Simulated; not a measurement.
Response to strain in SrTe

The parent structure is SrTe in the rock salt structure (space group Fm-3m, No. 225; a = 6.607 Å). Axes: x, y, z lie along the cube axes.

Strains are applied to the cell and any free atomic positions relax; under biaxial strain the out-of-plane vector relaxes too.

Level of theory: PBEsol (PAW, no SOC).

| biaxial strain, plane normal [001], relaxed out of plane (%) | out-of-plane strain (%) |
|---|---|
| 0 | 0.00 |
| 0.5 | -0.12 |
| 1 | ? |
| 1.5 | -0.36 |
| 2 | -0.48 |
| 2.5 | -0.60 |
| 3 | -0.72 |

Problem. Fit ε⊥ = −νε + γε² (strains in %) to the rows shown and predict the withheld row.

Solution. Least squares on the printed values gives ν = 0.24 (the biaxial Poisson response) and γ = 0.000 (largest residual 0.00 %); this predicts -0.24 %, and the run gives -0.24 %, in agreement.

No phonon test of stability was made.
